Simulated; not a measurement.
## WSi₂ (model structure, started from the C49 type, Cmcm, No. 63, 6 atoms in the cell): properties by level of theory

```tsv
level (code)	volume per atom (Å³/atom)	enthalpy of formation (eV/atom)
PBE	___	___
PBEsol	14.62	-0.003
PBE-D3(BJ)	14.47	-0.015
```

Problem. Fill in the missing entries.

Solution. 
- PBE, volume per atom (Å³/atom): 15.05
- PBE, enthalpy of formation (eV/atom): 0.071

The program's density-functional and Hartree–Fock values are scalar-relativistic unless marked +SOC, with PAW data made under PBE.

The computed numbers hold no vibrational or temperature effects.

A model structure was made by putting elements into a prototype or built by hand; it is no filed structure, need not be a known phase, and can be a saddle point held by its symmetry.
